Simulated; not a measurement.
Consider interstitial H in hcp Ru, neutral cell. All values below come from PBE, PAW (plane waves to 420 eV).

36-site cell at the relaxed PBE lattice, a 3×3×3 k-point mesh shifted by half a step along c, smearing 0.10 eV, spin-restricted, no finite-size correction. Static, classical nuclei. Sites that were not tried may lie lower.

Barriers: single points on a 4×4×4 k-point mesh shifted by half a step along c at the bands' geometries.

The step: H moves alone to another site. Atoms about the jump, Cartesian Å from the middle of the jump, before and after:

```csv
atom,x0,y0,z0,x1,y1,z1
H1,0.00,0.00,-1.07,0.00,0.00,1.07
Ru2,1.39,-0.80,0.03,1.39,-0.80,-0.02
Ru3,-1.39,-0.80,0.03,-1.39,-0.80,-0.02
Ru4,0.00,1.60,0.03,0.00,1.60,-0.02
Ru5,0.00,-1.58,2.15,0.00,-1.60,2.17
Ru6,0.00,-1.60,-2.17,0.00,-1.58,-2.15
Ru7,-1.37,0.79,2.15,-1.39,0.80,2.17
Ru8,1.37,0.79,2.15,1.39,0.80,2.17
Ru9,-1.39,0.80,-2.17,-1.37,0.79,-2.15
Ru10,1.39,0.80,-2.17,1.37,0.79,-2.15
Ru11,0.00,-3.15,0.01,0.00,-3.15,0.00
Ru12,2.73,1.58,0.01,2.73,1.58,0.00
Ru13,-2.73,1.58,0.01,-2.73,1.58,0.00
Ru14,2.72,-1.57,2.15,2.73,-1.58,2.15
Ru15,-2.72,-1.57,2.15,-2.73,-1.57,2.15
Ru16,2.73,-1.57,-2.15,2.72,-1.57,-2.15
Ru17,-2.73,-1.57,-2.15,-2.72,-1.57,-2.15
Ru18,0.00,3.15,2.15,0.00,3.15,2.15
Ru19,0.00,3.15,-2.15,0.00,3.15,-2.15
```

Give the saddle-point geometry and the barrier.


| atom | x | y | z |
|---|---|---|---|
| H1 | 0.00 | 0.00 | 0.00 |
| Ru2 | 1.45 | -0.84 | 0.00 |
| Ru3 | -1.45 | -0.84 | 0.00 |
| Ru4 | 0.00 | 1.67 | 0.00 |
| Ru5 | 0.00 | -1.58 | 2.15 |
| Ru6 | 0.00 | -1.58 | -2.15 |
| Ru7 | -1.36 | 0.79 | 2.15 |
| Ru8 | 1.37 | 0.79 | 2.15 |
| Ru9 | -1.36 | 0.79 | -2.15 |
| Ru10 | 1.37 | 0.79 | -2.15 |
| Ru11 | 0.00 | -3.15 | 0.00 |
| Ru12 | 2.73 | 1.58 | 0.00 |
| Ru13 | -2.73 | 1.58 | 0.00 |
| Ru14 | 2.73 | -1.57 | 2.17 |
| Ru15 | -2.73 | -1.58 | 2.17 |
| Ru16 | 2.73 | -1.57 | -2.16 |
| Ru17 | -2.73 | -1.58 | -2.16 |
| Ru18 | 0.00 | 3.15 | 2.17 |
| Ru19 | 0.00 | 3.15 | -2.16 |
It lies 0.55 eV above the start and 0.55 eV above the end. The saddle point's order was not checked, and it lies on a symmetry element of the cell, where a band can be held.
